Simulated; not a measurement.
**Effect of 7 layers on InAs**

The parent structure is InAs in the zinc blende structure (space group F-43m, No. 216; a = 6.187 Å). Axes: x, y, z lie along the cube axes.

One thing is altered: a free-standing slab of 7 layers (14 atoms, 2 a layer) is cut normal to [110], with 15 Å of vacuum and the in-plane cell held at bulk.

Level of theory: DFT with PBE, PAW potentials and a 420 eV plane-wave cutoff, no spin-orbit coupling, earlier PAW set. k-mesh 8×6×1 (Γ-centred); smearing 0.05 eV (Fermi–Dirac), for the changed cell.

The band gap goes from zero to 0.39 eV and the gap character is direct at Γ. The valence-band top at Γ (three highest levels, from the VBM) is 0.00, -0.14, -0.30 eV and the excess energy per area of both faces (slab less bulk energy over the cell's area: twice a surface energy) comes out as 0.9 J/m² (uncertain by up to 0.08 J/m²). The thickness between the outermost nuclei amounts to 13.64 Å and the change of the spacing d12 from its bulk value of 2.187 Å amounts to -7.0 %.

The excess energy carries the mismatch between the slab's and the bulk's meshes. No phonon test of stability was made. The final runs are not spin-polarised. The zero or small gap of InAs can change with the level of theory. Labels are those of the standard path for the cell's own space group.
